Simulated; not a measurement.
The parent structure is PbI2 in the CdI2 type structure (space group P-3m1, No. 164; a = 4.560 Å, c = 7.054 Å).

Computed with an electronic-structure code, r2SCAN+rVV10, PAW, cutoff 500 eV, spin-orbit coupling left out.

For the base:

* **Band gap**: 2.58 eV

It is then changed as follows: a free-standing slab of 1 layer (3 atoms, 3 a layer) is cut normal to the stacking axis, with 15 Å of vacuum and the in-plane cell relaxed.

### Question
Estimate the effect on the thickness between the outermost nuclei, band gap and gap character.

### Answer
The thickness between the outermost nuclei amounts to 3.77 Å; the band gap increases by 0.37 eV, from 2.58 eV to 2.95 eV; the gap character amounts to indirect, K–Γ (67 % along) → Γ.

With I and Pb present, leaving out spin-orbit coupling can change the band edges. Whether these cells are dynamically stable was not tested.
